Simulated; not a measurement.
We consider fluorite LaH₂, described by PBE-D3(BJ) (PAW).

Numerical settings: plane-wave cutoff 500 eV, 12×12×12 k mesh, Fermi–Dirac smearing 0.05 eV, scalar-relativistic PAW data made under PBE.

Computed at the level's own relaxed cell.

Q: Estimate the equilibrium volume per atom and lattice constant a that the calculation returns.

A: 
* **equilibrium volume per atom**: 14.64 Å³/atom
* **lattice constant a**: 5.601 Å

The run finds no gap.

Note: the relaxation could not lower the start's symmetry, so the cell can be a saddle point above a distorted one.

Spin–orbit coupling is not included.

Static lattice: no zero-point or thermal effects.
